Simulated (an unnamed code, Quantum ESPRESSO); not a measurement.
An unnamed-code input for a self-consistent single point of the (001) slab of MgMo3 (cut from a parent of space group no. 225; 8 atoms in the cell) (DFT, PBE, plane waves, PAW files):

Unnamed-code input:
```yaml
# MgMo3
crystal:
  lattice:
    - [4.509241, 0.000000, 0.000000]
    - [-4.509241, 4.509241, 0.000000]
    - [0.000000, 0.000000, 14.782800]
  atoms:
    - { symbol: Mg, position: [0.000000, 0.000000, 0.661769] }
    - { symbol: Mg, position: [0.000000, 0.500000, 0.446079] }
    - { symbol: Mo, position: [0.500000, 0.000000, 0.553921] }
    - { symbol: Mo, position: [0.500000, 0.500000, 0.553921] }
    - { symbol: Mo, position: [0.000000, 0.500000, 0.661769] }
    - { symbol: Mo, position: [0.500000, 0.500000, 0.338231] }
    - { symbol: Mo, position: [0.500000, 0.000000, 0.338231] }
    - { symbol: Mo, position: [0.000000, 0.000000, 0.446079] }
kpoints:
  mp_grid:
    grid: [5, 5, 1]
hamiltonian:
  xc: pbe
  pseudopotentials:
    paw: { folder: ./paw }
    kind: paw
scf:
  occupations:
    method: fermi_dirac
    width: 0.136
output:
  forces: true
  eigenvalues: true
  stress: true
```

Question: Write the same calculation as an input for Quantum ESPRESSO.

Answer: One input that does it (others would too):

```fortran
&CONTROL
    calculation = 'scf',
    prefix = 'scf',
    outdir = './tmp/',
    pseudo_dir = './',
    tprnfor = .true.,
    tstress = .true.,
/
&SYSTEM
    ibrav = 0,
    nat = 8,
    ntyp = 2,
    ecutwfc = 85,
    occupations = 'smearing',
    smearing = 'fermi-dirac',
    degauss = 0.0099958,
/
&ELECTRONS
    conv_thr = 1e-10,
    mixing_beta = 0.2,
/
ATOMIC_SPECIES
Mg    24.3050  Mg.upf
Mo    95.9500  Mo.upf
CELL_PARAMETERS {bohr}
   8.52123052     0.00000000     0.00000000
  -8.52123052     8.52123052     0.00000000
   0.00000000     0.00000000    27.93544336
ATOMIC_POSITIONS {crystal}
Mg    0.00000000    0.00000000    0.66176900
Mg    0.00000000    0.50000000    0.44607900
Mo    0.50000000    0.00000000    0.55392100
Mo    0.50000000    0.50000000    0.55392100
Mo    0.00000000    0.50000000    0.66176900
Mo    0.50000000    0.50000000    0.33823100
Mo    0.50000000    0.00000000    0.33823100
Mo    0.00000000    0.00000000    0.44607900
K_POINTS {automatic}
5 5 1  0 0 0
```

Basis settings and potentials, where a program has them, do not carry over. This input uses DFT, PBE, plane waves, PseudoDojo standard norm-conserving (PBE) pseudopotentials.

The starting cell comes from a database of computed structures (which also holds hypothetical and non-ambient phases and stackings), without a prior relaxation at this level. The slab is cut from that crystal, and its faces are unrelaxed.
